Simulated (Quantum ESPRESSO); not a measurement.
Several settings converged on NaBr (Fm-3m, 2 atoms in the cell)

```
CELL_PARAMETERS angstrom
      0.00000     2.97008     2.97008
      2.97008     0.00000     2.97008
      2.97008     2.97008     0.00000
ATOMIC_POSITIONS crystal
  Na 0.00000 0.00000 0.00000
  Br 0.50000 0.50000 0.50000
```

Base method: PBE, PseudoDojo standard norm-conserving (PBE) pseudopotentials (plane waves; Quantum ESPRESSO).

Base settings: ecutwfc = 90 Ry; occupations = smearing; smearing = fermi-dirac; degauss = 0.00147 Ry; potentials = {Na: Na.upf, Br: Br.upf}; K_POINTS = automatic 7 7 7 0 0 0; conv_thr = 1e-11 Ry; mixing_beta = 0.7.

**Zone-centre phonons against the mesh**

In this ladder: occupations = fixed; smearing = default; degauss = default; nbnd = 12; ph.x.tr2_ph = 1e-14; ph.x.fildyn = dyn.G; ph.x.epsil = true; dynmat.x.fildyn = dyn.G; dynmat.x.asr = crystal.

Only quantities that move along the ladder and can be compared are tabulated.

| K_POINTS | largest Born charge (mean of the diagonal) (e) | mean ε∞ |
|---|---|---|
| automatic 3 3 3 0 0 0 | 1.247 | 3.242 |
| automatic 4 4 4 0 0 0 | 1.155 | 2.985 |
| automatic 5 5 5 0 0 0 | 1.136 | 2.919 |
| automatic 11 11 11 0 0 0 | 1.130 | 2.890 |
| automatic 14 14 14 0 0 0 | 1.130 | 2.890 |

Coarsest K_POINTS that holds the largest Born charge (mean of the diagonal) within 0.05 e of the last step, with all finer ones: automatic 4 4 4 0 0 0; the step before is off by 0.12 e.

Coarsest K_POINTS that holds the mean ε∞ within 0.01 of the last step, with all finer ones: automatic 11 11 11 0 0 0; the step before is off by 0.029.

**The dielectric constant against the mesh**

In this ladder: occupations = fixed; smearing = default; degauss = default; nbnd = 12; ph.x.tr2_ph = 1e-14; ph.x.trans = false; ph.x.epsil = true; ph.x.zeu = true.

Only quantities that move along the ladder and can be compared are tabulated.

```tsv
K_POINTS	largest Born charge (mean of the diagonal) (e)	mean ε∞
automatic 3 3 3 0 0 0	1.247	3.242
automatic 5 5 5 0 0 0	1.136	2.919
automatic 7 7 7 0 0 0	1.131	2.894
automatic 14 14 14 0 0 0	1.130	2.890
```

Coarsest K_POINTS that holds the largest Born charge (mean of the diagonal) within 0.02 e of the last step, with all finer ones: automatic 5 5 5 0 0 0; the step before is off by 0.12 e.

Coarsest K_POINTS that holds the mean ε∞ within 0.01 of the last step, with all finer ones: automatic 7 7 7 0 0 0; the step before is off by 0.029.

On the base run: the starting cell has typed, rounded lattice constants, without a prior relaxation at this level. Its lattice was rescaled by up to half a per cent.
